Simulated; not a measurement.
The reference is Sb$_{2}$Te$_{3}$ in the Bi2Te3 type structure (space group R-3m, No. 166; a = 4.2761 Å, c = 29.8248 Å (hexagonal axes)).

(Cell as relaxed with PBE-D3(BJ).)

Levels (PAW): PBE-D3(BJ) (420 eV, without spin-orbit coupling); r2SCAN+rVV10 (500 eV, without spin-orbit coupling).

Each level relaxes its own structure.

```json
[
 {"base": "volume per atom", "PBE-D3(BJ)": "31.49 Å³", "r2SCAN+rVV10": "32.80 Å³"},
 {"base": "lattice parameter a", "PBE-D3(BJ)": "4.276 Å", "r2SCAN+rVV10": "4.286 Å"}
]
```

The change: a free-standing slab of 2 layers (10 atoms, 5 a layer) is cut normal to the stacking axis, with 15 Å of vacuum and the in-plane cell relaxed.

| quantity | PBE-D3(BJ) | r2SCAN+rVV10 |
|---|---|---|
| excess energy per area of both faces (slab less bulk energy over the cell's area: twice a surface energy) (uncertain by up to 0.1 J/m²) | 0.5 J/m² | 0.3 J/m² |
| in-plane lattice parameter a | 4.257 Å | 4.274 Å |
| shortest interatomic distance | 2.993 Å | 2.991 Å |
| thickness between the outermost nuclei | 17.36 Å | 17.69 Å |

PBE-D3(BJ)'s excess energy per area of both faces lies 0.15 J/m² above r2SCAN+rVV10's; PBE-D3(BJ)'s in-plane lattice parameter a lies 0.017 Å below r2SCAN+rVV10's; PBE-D3(BJ)'s thickness between the outermost nuclei lies 0.325 Å below r2SCAN+rVV10's. Neither level is exact; r2SCAN+rVV10 is the comparison here, not a measurement.

Slab and bulk use different k-meshes, which limits the precision of the excess energy. Stability against distortions was not tested.
